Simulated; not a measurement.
**HfC (P6_3/mmc): band-structure transport figures**

Input:

```xyz
4
Lattice="3.3004 0.0000 0.0000 -1.6502 2.8582 0.0000 0.0000 0.0000 5.1706" Properties=species:S:1:pos:R:3 pbc="T T T"
Hf     1.6502     0.9527     3.8780
Hf     0.0000     1.9055     1.2927
C      0.0000     0.0000     0.0000
C      0.0000     0.0000     2.5853
```

Calculation: PBEsol with spin-orbit coupling, rigid bands (plane waves, PAW). Condition of this run: spin-orbit coupling switched on. How the cell was made: cell and atoms relaxed with PBEsol.

- density of states at the Fermi level: 0.528 states/(eV·cell), both spins
- bare Sommerfeld coefficient: 0.31 mJ/(mol of atoms·K²)
- Drude plasma energy: 3.5 (x), 3.5 (y), 5.0 (z) eV
- root-mean-square Fermi velocity: 7.7e5 m/s
- resistivity times τ: 40 (x), 40 (y), 19.6 (z) ×10⁻²² Ω·m·s

A metal at this level (no band gap); rigid bands, thermally averaged at 300 K, both spins. τ is one relaxation time for all states.

HfC (P6_3/mmc) is not the form stable at room temperature and pressure; it is a metastable, high-pressure, high- or low-temperature or hypothetical form.
